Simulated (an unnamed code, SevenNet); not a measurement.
For L1₀ (CuAu-type) FePd, the machine-learned potential SevenNet-0 (trained on PBE and PBE+U data) gives:

| Property | Result |
|---|---|
| lattice parameter a | 2.690 Å |
| lattice parameter c | 3.811 Å |

**Question.** What does r²SCAN (PAW; the unnamed code) give for the same quantities?

**Answer.** 
- lattice constant a: 2.707 Å (rises by 0.6 %)
- lattice parameter c: 3.739 Å (decreases by 1.9 %)

Changes are worked out from the printed values.

Unless a cell is named, each level is at its own relaxed cell (SevenNet-0 13.79, r²SCAN 13.70 Å³/atom).

Spin-polarised runs: r²SCAN (parallel moments).

The unnamed code's density-functional and Hartree–Fock values are scalar-relativistic unless marked +SOC, with PAW data made under PBE.
